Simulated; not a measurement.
Base system: MgTe in the zinc blende structure (space group F-43m, No. 216; a = 6.5094 Å). Axes: x, y, z lie along the cube axes.

The values are results of PBE (PAW; 420 eV plane waves; no spin-orbit coupling), not measurements.

Base values:

```
Item                                 Value
---------------------  -------------------
Band gap                           2.33 eV
Valence-band top at Γ  0.00, 0.00, 0.00 eV
```

Perturbation: biaxial strain +1.00 %, plane normal [001], relaxed out of plane (Cartesian); in-plane vectors clamped, the third vector and the atoms free.

Task: What happens to the band gap?

Result: The band gap shrinks by 0.07 eV, from 2.33 eV to 2.26 eV.

Task: Predict the new ratio −ε⊥/ε∥.

Result: The ratio −ε⊥/ε∥ is 1.34.

Task: How does this affect the hole mass?

Result: The hole mass amounts to 0.20 mₑ out of plane, 0.90 mₑ in plane (at Γ).

Task: Estimate the effect on the valence-band top at Γ.

Result: The valence-band top at Γ (three highest levels, from the VBM) goes from 0.00, 0.00, 0.00 eV to 0.00, -0.06, -0.06 eV.

With Te present, leaving out spin-orbit coupling can change the band edges. Masses are band curvatures over ±0.01 Å⁻¹ around the edge. Stability against distortions was not tested.
